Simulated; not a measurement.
```
CELL_PARAMETERS angstrom
      7.01030     0.00000     0.00000
      0.00000     6.64665     0.00000
      0.00000     0.00000    18.75599
ATOMIC_POSITIONS crystal
  Zn 0.99659 0.00550 0.00143
  S  0.99088 0.37207 0.99968
  Zn 0.67008 0.50550 0.00143
  S  0.67578 0.87207 0.99968
  Zn 0.49892 0.00444 0.09847
  S  0.49166 0.37387 0.09917
  Zn 0.16775 0.50444 0.09847
  S  0.17501 0.87387 0.09917
  Zn 0.00026 0.00379 0.19825
  S  0.99171 0.37407 0.19770
  Zn 0.66641 0.50379 0.19825
  S  0.67496 0.87407 0.19770
  Zn 0.50051 0.00360 0.29709
  S  0.49139 0.37377 0.29727
  Zn 0.16615 0.50360 0.29709
  S  0.17528 0.87377 0.29727
  Zn 0.00038 0.00370 0.39639
  S  0.99142 0.37383 0.39639
  Zn 0.66629 0.50370 0.39639
  S  0.67525 0.87383 0.39639
  Zn 0.50051 0.00360 0.49568
  S  0.49139 0.37377 0.49551
  Zn 0.16615 0.50360 0.49568
  S  0.17528 0.87377 0.49551
  Zn 0.00026 0.00379 0.59453
  S  0.99171 0.37407 0.59508
  Zn 0.66641 0.50379 0.59453
  S  0.67496 0.87407 0.59508
  Zn 0.49892 0.00444 0.69431
  S  0.49166 0.37387 0.69360
  Zn 0.16775 0.50444 0.69431
  S  0.17501 0.87387 0.69360
  Zn 0.99659 0.00550 0.79134
  S  0.99088 0.37207 0.79309
  Zn 0.67008 0.50550 0.79134
  S  0.67578 0.87207 0.79309
  Zn 0.51386 0.98992 0.89639
  Se 0.49510 0.37034 0.89639
  Zn 0.15281 0.48992 0.89639
  Se 0.17157 0.87034 0.89639
```

These are PBE (plane waves to 420 eV, PAW) values and carry that method's errors. Scalar-relativistic, without spin–orbit coupling; PBE gaps are too small against experiment. Its k-point mesh 4×4×2, Fermi–Dirac width 0.01 eV.

Task: This cell holds two materials in layers. Name them, and give its gap.

Result: A (11-20) superlattice of 9 layers of ZnS and 1 of ZnSe (both in the wurtzite type), in-plane lattice that of ZnSe; the cell holds Zn20S18Se2 (ZnS and ZnSe held in this type, which need not be the stable form).
- strain of bulk ZnS held on this lattice, in plane and along the normal: +5.26 and +5.41 %, then -3.25 %
- PBE gap of the superlattice over the mesh and listed points off it: 1.38 eV
